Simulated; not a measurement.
Output of an unnamed-code run (abridged):

```
WARN dft: RAYON_NUM_THREADS=1 ignored (pool sized by the plan → 1); use --threads N
Pseudopotentials: kind: paw
Pseudopotential: Ni, paw, valence charge 18
Pseudopotential: Si, paw, valence charge 4
Crystal: 8 atoms, lattice volume = 101.723 Å³
Basis set: ecut = 420 eV, 1989 PW (Γ), exchange–correlation on 72×48×80 points (8 copies of the dense FFT grid, shifted against one another)
Bands: 58, of which v1, the nominal top of the filled ones, is band 44 counted from 1 (43 counted from 0)
Symmetry: 8 space group operations
Space group: Pnma (ITA 62), of the structure as read, at distance tolerance 4.7e-5 Å
Magnetic group: BNS 62.441 (UNI 539), of the structure as read, at distance tolerance 4.7e-5 Å
k-points: 16 of 112
PAW frozen core: Ni, regenerated for the run's functional, and the local potential with it
PAW frozen core: Si, regenerated for the run's functional, and the local potential with it
Initial density: superposition of atomic densities (chi_scale 0.1, normalization cell)
Starting moments: Σ|m| = 8 μB on 4 of 8 sites
Initial wavefunctions: pseudopotential atomic-orbital guess
Eigensolver: davidson
Functional: x = pbesol(κ = 0.804, μ = 0.12345679012345678), c = pbesol(β = 0.046)
SCF iter   1: F=—  HF=-25707.393949 eV  |F-HF|=—  |Δ(HF+E_count)|=         —  Δρ=1.88e-1 (↑1.88e-1 ↓1.32e-1)  dr2=2.88e0  dr2_m=2.33e1  M=0.813 μB ∫|m|=1.342 μB  β_m=0.30  ethr=3.10e-3  ⟨swp⟩=6.7  Hψ=7061  notcnv=0
Mixer restart at iter 1: flushing history
all-band conjugate gradients solve this SCF's bands
preconditioner: auto → Kerker (q_TF=auto, 2.663 Å⁻¹)
spin=Collinear: Kerker preconditioning applied to the charge; magnetization (m = ρ↑ − ρ↓) channel mixes plain (no charge-response kernel on spin).
SCF iter   2: F=—  HF=-25705.877650 eV  |F-HF|=—  |Δ(HF+E_count)|=    1.52e0  Δρ=1.38e-1 (↑1.05e-1 ↓1.38e-1)  dr2=1.78e0  dr2_m=1.36e1  M=0.527 μB ∫|m|=0.895 μB  β_m=0.65  ethr=3.10e-3  ⟨swp⟩=2.5  Hψ=3092  notcnv=0  defer=188
   [... lines left out ...]
SCF iter  10: F=—  HF=-25710.151836 eV  |F-HF|=—  |Δ(HF+E_count)|=   2.94e-5  S|Δr|=    0.00e0  Δρ=3.97e-4 (↑3.97e-4 ↓3.96e-4)  dr2=3.91e-4  dr2_m=9.04e-11  M=0.000 μB ∫|m|=0.000 μB  β_m=0.56  ethr=2.28e-8  ⟨swp⟩=2.1  Hψ=3120  notcnv=0  defer=176  recentre
SCF iter  11: F=—  HF=-25710.151797 eV  |F-HF|=—  |Δ(HF+E_count)|=   3.94e-5  S|Δr|=    0.00e0  Δρ=1.62e-4 (↑1.61e-4 ↓1.62e-4)  dr2=7.73e-5  dr2_m=2.39e-10  M=0.000 μB ∫|m|=0.000 μB  β_m=0.52  ethr=2.28e-8  ⟨swp⟩=2.1  Hψ=3122  notcnv=0  defer=176
SCF iter  12: F=—  HF=-25710.151786 eV  |F-HF|=—  |Δ(HF+E_count)|=   1.12e-5  S|Δr|=    0.00e0  Δρ=1.30e-5 (↑1.30e-5 ↓1.29e-5)  dr2=8.23e-7  dr2_m=4.37e-11  M=0.000 μB ∫|m|=0.000 μB  β_m=0.76  ethr=2.28e-8  ⟨swp⟩=2.1  Hψ=2472  notcnv=0  defer=176
SCF iter  13: F=-25710.151785 eV  HF=-25710.151785 eV  |F-HF|=2.39e-8  |Δ(HF+E_count)|=   2.36e-7  S|Δr|=    0.00e0  Δρ=3.53e-6 (↑3.53e-6 ↓3.43e-6)  dr2=3.43e-8  dr2_m=3.33e-12  M=0.000 μB ∫|m|=0.000 μB  ethr=1.14e-10  ⟨swp⟩=9.3  Hψ=9120  notcnv=0
SCF 1 converged in 13 iterations: F = -25710.151785 eV  dr2 = 3.43e-8
WARN: the starting moments were not kept: the SCF closed with an absolute magnetisation of 1.9e-6 μB, where they sum to 8 μB in size (4 sites) …
Stability not checked (fill_not_monotonic)
SCF converged after 13 iterations
Magnetization: 0.0000 μB (44.0000 up, 44.0000 down)
Absolute magnetization: 0.0000 μB (∫|ρ↑−ρ↓|, with the PAW one-centre terms)
Spin contamination: 0.0000 ħ² per cell (⟨S²⟩ above its minimum at these occupations)
Per-site moments (μB) at R_I (Å): [(3.993705092722335e-7, 0.9526241625513943), (3.9937050924614926e-7, 0.9526241625513943), (3.9937050933039817e-7, 0.9526241625513943), (3.993705090713392e-7, 0.9526241625513943), (4.815538090201725e-9, [...]
Free energy (F): -25710.151785 eV
Harris-Foulkes:  -25710.151785 eV  (|F-HF|=2.39e-8)
Internal energy: -25710.129385 eV  (E = F + TS)
E sigma→0 (E₀):  -25710.144319 eV
Entropy (-TS):   -0.022400 eV (-2.800 meV/atom)
Fermi energy:    13.798727 eV
Step filling:    the computed levels leave a gap of 0.0513 eV = 0.3 smearing widths
--- Per-component energies (eV) ---
  E_band       = -1371.553990
  E_kinetic    = 1303.877465
  E_local      = -18067.698767  (includes V_loc(G=0)·N_el)
   [... lines left out ...]
--- Stress (GPa, compression-positive) ---
       -9.965020       0.000000       0.000000
        0.000000      -8.996098       0.000000
        0.000000       0.000000     -13.802701
  P = ⅓ Tr σ = -10.9213 GPa (-109.213 kbar)
  The stress holds the Pulay correction. Without it, at fixed plane waves, as pw.x and ABINIT print it: P = -10.9640 GPa
--- Band table (eV; the first three rows and the last of 32) ---
  k-point 0 ↑: bands = ["-89.7558", "-89.7542", "-89.7527", "-89.7512", "-50.3757", "-50.3737", "-50.3597", "-50.3569", "-50.3292", "-50.3280", "-50.2935", "-50.2918", "-50.2342", "-50.2311", "-50.2270", "-50.2238", "1.2676", "3.6480", "5.3230", [...]
  k-point 1 ↑: bands = ["-89.7555", "-89.7549", "-89.7521", "-89.7515", "-50.3750", "-50.3742", "-50.3590", "-50.3578", "-50.3289", "-50.3284", "-50.2930", "-50.2923", "-50.2335", "-50.2323", "-50.2257", "-50.2245", "1.7469", "2.6406", "5.5154", [...]
  k-point 2 ↑: bands = ["-89.7555", "-89.7543", "-89.7525", "-89.7513", "-50.3740", "-50.3720", "-50.3611", "-50.3585", "-50.3290", "-50.3281", "-50.2933", "-50.2919", "-50.2353", "-50.2321", "-50.2294", "-50.2262", "1.8377", "4.1321", "5.7596", [...]
  k-point 15 ↓: bands = ["-89.7539", "-89.7539", "-89.7527", "-89.7527", "-50.3670", "-50.3670", "-50.3660", "-50.3660", "-50.3176", "-50.3176", "-50.3028", "-50.3028", "-50.2347", "-50.2347", "-50.2331", "-50.2331", "5.2809", "5.2809", "5.6163", [...]
```

The structure:

```xyz
8
Lattice="5.2999 0.0000 0.0000 0.0000 3.2156 0.0000 0.0000 0.0000 5.9689" Properties=species:S:1:pos:R:3 pbc="T T T"
Ni     2.6796     0.8039     4.1496
Ni     0.0297     0.8039     4.8038
Ni     2.6203     2.4117     1.8193
Ni     5.2702     2.4117     1.1651
Si     3.6458     0.8039     0.4154
Si     0.9959     0.8039     2.5690
Si     1.6541     2.4117     5.5534
Si     4.3041     2.4117     3.3999
```
Moments meant for the start (each program seeds them in its own way; μB, in the order of the atoms Ni Ni Ni Ni Si Si Si Si): 2.0 2.0 2.0 2.0 0.0 0.0 0.0 0.0.

Question: What input produced this log?

Answer: Other spellings and defaults could give the same log, and not every line can be read from it. The input that was run (DFT, PBEsol, plane waves, default PAW files made with PBE):

Unnamed-code input:
```yaml
crystal:
  lattice:
    - [5.299916, 0.000000, 0.000000]
    - [0.000000, 3.215582, 0.000000]
    - [0.000000, 0.000000, 5.968876]
  atoms:
    - { symbol: Ni, position: [0.505600, 0.250000, 0.695200], spin: 2.0 }
    - { symbol: Ni, position: [0.005600, 0.250000, 0.804800], spin: 2.0 }
    - { symbol: Ni, position: [0.494400, 0.750000, 0.304800], spin: 2.0 }
    - { symbol: Ni, position: [0.994400, 0.750000, 0.195200], spin: 2.0 }
    - { symbol: Si, position: [0.687900, 0.250000, 0.069600] }
    - { symbol: Si, position: [0.187900, 0.250000, 0.430400] }
    - { symbol: Si, position: [0.312100, 0.750000, 0.930400] }
    - { symbol: Si, position: [0.812100, 0.750000, 0.569600] }
basis:
  ecutwfc: 420.0
kpoints:
  mp_grid: { grid: [4, 7, 4], shift: [0.5, 0.5, 0.5] }
hamiltonian:
  xc: pbesol
  pseudopotentials: { kind: paw }
magnetization:
  spin_polarized: true
scf:
  occupations: { method: cold, width: 0.2 }
output:
  forces: true
  eigenvalues: true
  stress: true
```

The starting cell was generated: these elements placed on a structure prototype, without a prior relaxation; it need not be a known phase or ordering of this composition. The starting moments vanished: the run ended non-magnetic, which need not be the lowest state. The program warned that a starting moment was not kept. With a pressure of about -11 GPa the cell is away from its equilibrium volume at this level. The unnamed code's pressure includes its estimate of the finite-basis (Pulay) stress.

The unnamed code is an electronic-structure program.
